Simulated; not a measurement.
The parent structure is LiCl in the rock salt structure (space group Fm-3m, No. 225; a = 5.1504 Å). Axes: x, y, z lie along the cube axes.

Level of theory: PBE/PAW, no spin-orbit coupling.

Strains are applied to the cell and any free atomic positions relax; under biaxial strain the out-of-plane vector relaxes too.

One change was made to it. Results:

```csv
quantity,base,after
"valley order (the lowest conduction-band minima on the path, energy above the VBM, named in the base's zone)",Γ 6.26 eV; L along ⟨111⟩ 6.73 eV,Γ 6.08 eV; L along [111] 6.56 eV; L along [1-11] 6.67 eV
"valence-band top at Γ (three highest levels, from the VBM)",–,"0.00, -0.10, -0.10 eV"
energy relative to the base (free energy F),0 meV/atom,+1.2 meV/atom
```

Task: Name the change that was made.
A. biaxial strain +1.25 %, plane normal [111], relaxed out of plane
B. biaxial strain +2.50 %, plane normal [111], relaxed out of plane
C. biaxial strain −2.50 %, plane normal [111], relaxed out of plane
D. biaxial strain −2.08 %, plane normal [111], relaxed out of plane

Result: A, biaxial strain +1.25 %, plane normal [111], relaxed out of plane. For comparison, the valley order in the other runs: biaxial strain −2.08 %, plane normal [111], relaxed out of plane gives Γ 6.37 eV; L along [1-1-1] 6.64 eV; L along [111] 6.85 eV; X along [010] 7.77 eV; biaxial strain −2.50 %, plane normal [111], relaxed out of plane gives Γ 6.39 eV; L along [1-1-1] 6.62 eV; L along [111] 6.88 eV; X along [010] 7.75 eV; biaxial strain +2.50 %, plane normal [111], relaxed out of plane gives Γ 5.91 eV; L along [111] 6.40 eV; L along [1-11] 6.60 eV.

The levels and masses belong to the bands next to the band gap. No phonon test of stability was made.
